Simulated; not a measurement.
```yaml
crystal:
  lattice:
    - [0.00000, 2.97374, 2.97374]
    - [2.97374, 0.00000, 2.97374]
    - [2.97374, 2.97374, 0.00000]
  atoms:
    - { symbol: Zn, position: [0.50000, 0.50000, 0.50000] }
    - { symbol: Te, position: [0.25000, 0.25000, 0.25000] }
```

Method: r2SCAN with spin-orbit coupling, rigid bands (plane waves, PAW). Condition of this run: hydrostatic pressure 5 GPa (the target of the relaxation). Geometry: cell and atoms relaxed with r2SCAN, then loaded as said.

Predict the electron conductivity mass (n e² τ/σ) at 300 K and light doping (10¹⁶ carriers per cm³), by direction if it differs.

0.157 mₑ.

Predict the hole conductivity mass (n e² τ/σ) at 300 K and the same light doping, by direction if it differs.

0.42 mₑ.

And the band gap?

1.94 eV at this level; semilocal functionals usually fall short of the measured gap.

Rigid bands, one relaxation time for all states, no polarons.
